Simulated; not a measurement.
C11b WSi2 was calculated with PBE (PAW).

Numerical settings: plane-wave cutoff 520 eV, 28×28×28 k mesh, Fermi–Dirac smearing of 0.042 eV width, no spin polarisation, scalar-relativistic PAW data made under PBE.

Computed at the level's own relaxed cell.

Hill averages of the elastic tensor: K = 217.9 GPa, G = 190.1 GPa. Volume 13.672 Å³/atom, mean atomic mass 80.004 u.

**Question.** Work out the density, the sound velocities of a polycrystal and the elastic Debye temperature, and Pugh's ratio at this level.

**Answer.** ρ = 1.66054 × 80.004/13.672 = 9.717 g/cm³. v_l = √[(K + 4G/3)/ρ] = 6.965 km/s and v_t = √(G/ρ) = 4.423 km/s. The mean follows from 3/v_m³ = 1/v_l³ + 2/v_t³: v_m = 4.864 km/s. Θ_D = (ħ/k_B) v_m (6π²/V)^(1/3) = 76.38 K Å s/km × 4.864 × 1.6301 Å⁻¹ = 606 K, counting all atoms of the cell. K/G = 1.15, to be set beside Pugh's rough bound of 1.75 between brittle and ductile metals.
